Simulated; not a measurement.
Where the default PAW files enter, the runs use the earlier of the program's two default sets.

By PBEsol, the system below comes out a metal.

Number of open channels a spin (the run has no spin polarisation) at the Fermi level over the two-dimensional zone of Al (Fm-3m, fcc (Cu type), 1 atom a cell, 16.5 Å³ an atom), current along the normal of (110), in fractions of the in-plane reciprocal vectors; no spin-orbit coupling.

Computed with PBEsol (plane waves, PAW).

```
|00005597555555555555555557955000|
|55555527555555555555555557255555|
|09995522755555555555555572255999|
|09999222755555555555555572229999|
|95997222255555555555555522227995|
|95997722255555555555555522277995|
|99577722275555555555555722277759|
|99727772275555555555555722777279|
|97722772225555555555555222772277|
|57772272227777222227777222722777|
|55777272552277777777722552727775|
|55577779557777777777777559777755|
|55777272552277777777722552727775|
|57772272227777222227777222722777|
|97722772225555555555555222772277|
|99727772275555555555555722777279|
|99577722275555555555555722277759|
|95997722255555555555555522277995|
|95997222255555555555555522227995|
|09999222755555555555555572229999|
|09995522755555555555555572255999|
|55555527555555555555555557255555|
|00005597555555555555555557955000|
|00000095555555555555555555900000|
```
Scale: ten equal steps from 0 (start of '0') to 4 (end of '9'), in the order '0123456789'; x runs from -0.500 to 0.469, y from -0.500 (bottom) to 0.458 (top).

Task: The cell's area is 11.54 Å². Estimate the mean number of channels and the conductance per area of one spin.

Result: Mean 2.14 channels, 4 % of the zone closed; G/A = 3.874 × 10⁻⁵ S × 2.14 / 11.54 Å² = 0.72 × 10¹⁵ S/m².
